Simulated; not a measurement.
Several settings converged on TaAs₂ (C2/m, 6 atoms in the cell)

```
TaAs2
1.0
    4.70717    -1.71850     0.00000
    4.70717     1.71850     0.00000
   -3.89394     0.00000     6.80413
Ta As
2 4
Direct
  0.84251   0.84251   0.80384
  0.15749   0.15749   0.19616
  0.13975   0.13975   0.52784
  0.86025   0.86025   0.47216
  0.59435   0.59435   0.89408
  0.40565   0.40565   0.10592
```

Base method: LDA (PW92), default PAW files made with PBE (plane waves).

Base settings: basis.ecutwfc = 420 eV; kpoints.mp_grid.grid = 6 6 2; hamiltonian.xc = lda; hamiltonian.pseudopotentials = {kind: paw} (the program's default PAW files); scf.occupations.method = fermi_dirac; scf.occupations.width = 0.1 eV.

Core times come from one kind of shared machine, to one figure; runs under 30 s give none.

**Zone-centre phonons against the cutoff**

In this ladder: phonons.method = dfpt.

The mesh stays at the base's, so the ladder's end is converged at best in this setting alone.

Frequencies are those of the unrelaxed cell, without the LO-TO term of polar crystals.

Only quantities that move along the ladder and can be compared are tabulated.

| basis.ecutwfc | highest zone-centre frequency (cm⁻¹) | lowest optical frequency (cm⁻¹) | core time / last (rough) |
|---|---|---|---|
| 210 eV | 234.4 | 109.5 | 0.2 |
| 250 eV | 272.0 | 119.5 | 0.3 |
| 295 eV | 261.8 | 122.3 | 0.3 |
| 355 eV | 261.3 | 121.5 | 0.4 |
| 420 eV | 261.3 | 121.6 | 0.5 |
| 505 eV | 261.2 | 121.6 | 0.7 |
| 630 eV | 261.2 | 121.6 | 1 |

Coarsest basis.ecutwfc that holds the highest zone-centre frequency within 5 cm⁻¹ of the last step, with all finer ones: 295 eV, at about 0.3 of the last step's time; the step before is off by 11 cm⁻¹.

Coarsest basis.ecutwfc that holds the lowest optical frequency within 1 cm⁻¹ of the last step, with all finer ones: 295 eV, at about 0.3 of the last step's time; the step before is off by 2.1 cm⁻¹.

**The force threshold of a relaxation**

On TaAs₂ (Cm, 6 atoms in the cell): one atom moved by 0.15 angstrom.

In this ladder: relax = atoms.

The mesh stays at the base's, so the ladder's end is converged at best in this setting alone.

Only quantities that move along the ladder and can be compared are tabulated.

```csv
relax.f_tol,largest force left (eV/Å),relaxation steps,core time / last (rough)
0.2 eV/Å,0.0277,4,0.7
0.1 eV/Å,0.0273,4,0.7
0.05 eV/Å,0.0269,5,0.8
0.02 eV/Å,0.0044,5,0.9
0.005 eV/Å,0.0044,5,0.8
0.001 eV/Å,0.0003,6,1
```

The largest force left is what the threshold limits, so it has no converged value of its own: it only has to end below the threshold, as it does at every step here.

On the base run: the starting cell comes from a database of computed structures (which also holds hypothetical and non-ambient phases and stackings), without a prior relaxation at this level. Its lattice was rescaled by up to half a per cent. Spin polarisation is off. In the base run, with a pressure of about -8 GPa the cell is away from its equilibrium volume at this level. Without a gap this mesh is coarse (it stands for a supercell whose shortest vector is 16 Å).

Keys are those of the program.
